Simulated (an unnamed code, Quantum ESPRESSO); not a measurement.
A Quantum ESPRESSO input for a self-consistent single point of MoSi2 (P1, 3 atoms in the cell) (DFT, PBE, plane waves, GBRV 1.5 ultrasoft (PBE) pseudopotentials):

```fortran
&control
    calculation = 'scf'
    prefix = 'mosi2'
    outdir = './out'
    pseudo_dir = './'
    tprnfor = .true.
    tstress = .true.
/
&system
    ibrav = 0
    nat = 3
    ntyp = 2
    ecutwfc = 40
    ecutrho = 320
    occupations = 'smearing'
    smearing = 'gauss'
    degauss = 0.0073499
/
&electrons
    conv_thr = 1.0e-11
    mixing_beta = 0.7
/
ATOMIC_SPECIES
Si    28.0850  si_pbe_v1.uspp.F.UPF
Mo    95.9500  mo_pbe_v1.uspp.F.UPF
CELL_PARAMETERS angstrom
  -1.572900000     1.572900000     3.846500000
   1.572900000    -1.572900000     3.846500000
   1.572900000     1.572900000    -3.846500000
ATOMIC_POSITIONS crystal
Si    0.651623000    0.663154000   -0.008741000
Si    0.342193000    0.315101000   -0.023470000
Mo    0.006184000    0.021744000    0.032211000
K_POINTS automatic
7 7 9  0 0 0
```

Question: Give the unnamed-code input for the same structure, mesh, smearing and functional.

Answer: This is the input that was run; spellings and numerical settings could be chosen otherwise.

Unnamed-code input:
```yaml
crystal:
  lattice:
    - [-1.57290000, 1.57290000, 3.84650000]
    - [1.57290000, -1.57290000, 3.84650000]
    - [1.57290000, 1.57290000, -3.84650000]
  atoms:
    - { symbol: Si, position: [0.65162300, 0.66315400, -0.00874100] }
    - { symbol: Si, position: [0.34219300, 0.31510100, -0.02347000] }
    - { symbol: Mo, position: [0.00618400, 0.02174400, 0.03221100] }
basis:
  ecutwfc: 30.9 Ry
kpoints:
  mp_grid: { grid: [7, 7, 9] }
hamiltonian:
  xc: pbe
  pseudopotentials: { kind: paw }
scf:
  occupations: { method: gaussian, width: 0.0073 Ry }
output:
  forces: true
  eigenvalues: true
  stress: true
```

Basis, cutoffs, solver keys and any potentials are the target program's own. This input uses DFT, PBE, plane waves, default PAW files. The width in Ry is rounded to four decimals.

The starting cell has typed, rounded lattice constants, without a prior relaxation at this level. Its atoms were displaced at random from the sites of space group no. 139. For this run, on top of that: lattice scaled by 0.98.
